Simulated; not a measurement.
```xyz
28
Lattice="4.7104 0.0000 0.0000 0.0000 6.6520 0.0000 0.0000 0.0000 32.8355" Properties=species:S:1:pos:R:3 pbc="T T T"
Sn     0.0000    -0.0490     0.1242
Sn     2.3552     1.5970    -0.0900
Sn     2.3552     3.0929     2.3617
Sn     0.0000     4.7598     2.3540
Sn     0.0000    -0.1955     4.6885
Sn     2.3552     1.4723     4.7355
Sn     2.3552     3.1305     7.0900
Sn     0.0000     4.7984     7.0431
Sn     0.0000    -0.2331     9.4169
Sn     2.3552     1.4338     9.4246
Sn     2.3552     3.2770    11.6544
Sn     0.0000     4.9230    11.8685
Cd     0.0000     0.0290    14.0543
Te     2.3552     1.7546    14.1425
Cd     2.3552     3.4989    16.4759
Te     0.0000     5.1360    16.4955
Cd     0.0000     0.1394    18.8362
Te     2.3552     1.7897    18.7875
Cd     2.3552     3.4605    21.1237
Te     0.0000     5.1114    21.1577
Cd     0.0000     0.1345    23.4904
Te     2.3552     1.7854    23.4564
Cd     2.3552     3.4654    25.7778
Te     0.0000     5.1157    25.8265
Cd     0.0000     0.1729    28.1382
Te     2.3552     1.8100    28.1185
Cd     2.3552     3.3550    30.5598
Te     0.0000     5.0806    30.4716
```

Level of theory: PBE (plane waves to 420 eV, PAW). Spin–orbit coupling is left out; with elements this heavy it can move edges by tenths of an eV. Its k-point mesh 7×5×1, Fermi–Dirac width 0.01 eV.

Q: This cell holds two materials in layers. Name them, and give its gap.

A: A (110) superlattice of 6 layers of Sn and 8 of CdTe (both in the zinc blende type), in-plane lattice that of Sn; the cell holds Sn12Cd8Te8; the substrate's cell, relaxed on its own mesh, departs from cubic by 0.1 %.
| Quantity | Result |
|---|---|
| strain of bulk CdTe held on this lattice, in plane and along the normal | +0.66 and +0.52 %, then -0.49 % |
| PBE gap of the superlattice over the mesh and listed points off it | under 0.05 eV |
